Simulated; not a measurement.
Start of a relaxation of Ti(Al,Ga) alloy cell Al7GaTi8 (CuAu (L1_0) type start), prepared with a machine-learned potential:

```
CELL_PARAMETERS angstrom
      5.59667     0.00000     4.14123
      0.00000     5.59667     4.14123
      0.00000    -5.59667     4.14123
ATOMIC_POSITIONS crystal
  Ti 0.24898 0.50451 0.75349
  Ti 0.24898 0.24651 0.99753
  Ti 0.24898 0.75349 0.50451
  Ti 0.24898 0.99753 0.24651
  Ti 0.75102 0.24651 0.49549
  Ti 0.75102 0.49549 0.24651
  Ti 0.75102 0.00247 0.75349
  Ti 0.75102 0.75349 0.00247
  Al 0.00000 0.25263 0.74737
  Ga 0.00000 0.00000 0.00000
  Al 0.00000 0.50000 0.50000
  Al 0.00000 0.74737 0.25263
  Al 0.50000 0.00000 0.50000
  Al 0.49474 0.25263 0.25263
  Al 0.50526 0.74737 0.74737
  Al 0.50000 0.50000 0.00000
```

Computed with PBE (plane waves to 420 eV, PAW). Scalar-relativistic, without spin–orbit coupling; the runs are not spin-polarised. Its k-point mesh 6×6×6, Fermi–Dirac width 0.05 eV.

Held fixed: nothing of the cell; free forces relaxed under 0.03 eV/Å.

Question: What does it relax into, and how much energy is released?

Answer: The energy falls by 0.047 eV, and the end has space group I4/mmm, which the start had and the run cannot lower.

```
CELL_PARAMETERS angstrom
      5.64319     0.00000     4.06164
      0.00000     5.64319     4.06164
      0.00000    -5.64319     4.06164
ATOMIC_POSITIONS crystal
  Ti 0.24979 0.50157 0.75136
  Ti 0.24979 0.24864 0.99884
  Ti 0.24979 0.75136 0.50157
  Ti 0.24979 0.99884 0.24864
  Ti 0.75021 0.24864 0.49843
  Ti 0.75021 0.49843 0.24864
  Ti 0.75021 0.00116 0.75136
  Ti 0.75021 0.75136 0.00116
  Al 0.00000 0.25185 0.74815
  Ga 0.00000 0.00000 0.00000
  Al 0.00000 0.50000 0.50000
  Al 0.00000 0.74815 0.25185
  Al 0.50000 0.00000 0.50000
  Al 0.49631 0.25185 0.25185
  Al 0.50369 0.74815 0.74815
  Al 0.50000 0.50000 0.00000
```
